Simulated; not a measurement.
A 48-atom cell of Os vacancy + C interstitial in hcp Os, charge 0, off equilibrium (a step of a relaxation). Calculation: PBE, PAW (plane waves to 420 eV). 4×4×4 shifted k-points, no spin polarisation. The relaxation began from host sites. No random moves were made, but the carbon began off centre in the vacancy, which leaves the cell without symmetry (P1). Other starts of this defect can end lower.

```
48
Lattice="8.263 0.000 0.000 0.000 9.541 0.000 0.000 0.000 8.693" Properties=species:S:1:pos:R:3 pbc="T T T"
Os    -0.043     3.197     3.244
Os     1.381     0.743     3.252
Os     1.349     4.038     1.037
Os    -0.032     1.576     5.453
Os    -0.039     3.125     7.571
Os     1.317     0.792     7.571
Os     1.347     3.978     5.453
Os     0.000     6.354     1.089
Os    -0.013     7.982     3.261
Os     1.382     5.616     3.285
Os     1.369     8.645     1.057
Os    -0.015     6.374     5.443
Os    -0.016     7.982     7.621
Os     1.373     5.578     7.588
Os     1.372     8.719     5.487
Os     2.830     1.527     1.044
Os     2.796     3.199     3.288
Os     4.179     0.770     3.284
Os     4.150     4.001     1.070
Os     2.745     1.558     5.454
Os     2.721     3.158     7.561
Os     4.141     0.778     7.591
Os     4.131     3.962     5.441
Os     2.743     6.411     1.086
Os     2.752     7.958     3.278
Os     4.146     5.567     3.259
Os     4.131     8.748     1.091
Os     2.755     6.362     5.439
Os     2.765     7.944     7.604
Os     4.140     5.564     7.601
Os     4.134     8.738     5.441
Os     5.524     1.587     1.073
Os     5.530     3.165     3.252
Os     6.862     0.780     3.285
Os     6.795     4.016     1.053
Os     5.523     1.585     5.445
Os     5.519     3.162     7.612
Os     6.931     0.824     7.612
Os     6.854     3.983     5.484
Os     5.568     6.381     1.083
Os     5.513     7.946     3.263
Os     6.896     5.564     3.279
Os     6.888     8.770     1.075
Os     5.504     6.361     5.435
Os     5.510     7.956     7.605
Os     6.887     5.582     7.596
Os     6.882     8.758     5.436
C      1.109     2.216     1.910
```

**Question.** Which atoms (counted from 1) feel the largest forces, and how much energy is released by the end of this relaxation?

**Answer.** 
| atom | Fx | Fy | Fz | size (eV/Å) |
|---|---|---|---|---|
| Os11 | 0.30 | 1.23 | 0.49 | 1.36 |
| Os35 | 1.10 | -0.23 | 0.48 | 1.22 |
| Os5 | 0.21 | 0.79 | 0.51 | 0.96 |
| Os6 | 0.81 | -0.14 | 0.45 | 0.93 |
| Os17 | -0.65 | -0.27 | -0.52 | 0.87 |
Relaxation lowers the energy by 0.30 eV.
